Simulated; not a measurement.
Band gap (eV)

Cell A: CsPbBr3 (cubic perovskite, Pm-3m, the high-temperature phase, held by symmetry without the octahedral tilts that lower its energy), 5 atoms in the cell, k-point mesh 6×6×6 on the run's own vectors. Conventional cell: a = 6.002 Å, b = 6.002 Å, c = 6.002 Å, α = 90.00°, β = 90.00°, γ = 90.00°.

Cell B: CsPbBr3 (Pnma), 20 atoms in the cell, k-point mesh 4×4×3 on the run's own vectors. Conventional cell: a = 8.529 Å, b = 11.894 Å, c = 8.267 Å, α = 90.00°, β = 90.00°, γ = 90.00°.

All numbers come from an electronic-structure code, plane waves with PAW, the program's default PAW set, cutoff 420 eV, 500 eV for r2SCAN. The structures are at rest with PBE; other levels are single points on them. HSE06 runs on coarser k-point meshes, which give the PBE gaps of the finer ones within 0.03 eV. Neutral cells; Fermi-Dirac smearing of at most 0.05 eV in the solids, energies taken to zero width. The lattices are those relaxed with PBE, so at other levels the solids can be strained, which adds to the spread. Larger cells are relaxed from a start prepared with the learned potential CHGNet, on a coarser mesh till forces fall under 0.03 eV/Å, which some starts already meet. No structure search was made; lower ones may exist. The runs are scalar-relativistic, without spin-orbit coupling. A dispersion term ran beside these levels; it doesn't touch the electrons. Gaps are highest filled to lowest empty Kohn-Sham level on the run's k-point mesh, states of defects and surfaces included; edges off the mesh make the true gap smaller, and under 0.08 eV counts as none.

```csv
cell,PBE,r2SCAN,HSE06
A,1.78 (direct),2.16 (direct),[?]
B,2.13,2.51,2.79
```

Task: What belongs in the gaps?

Result: 
- A, HSE06: 2.40
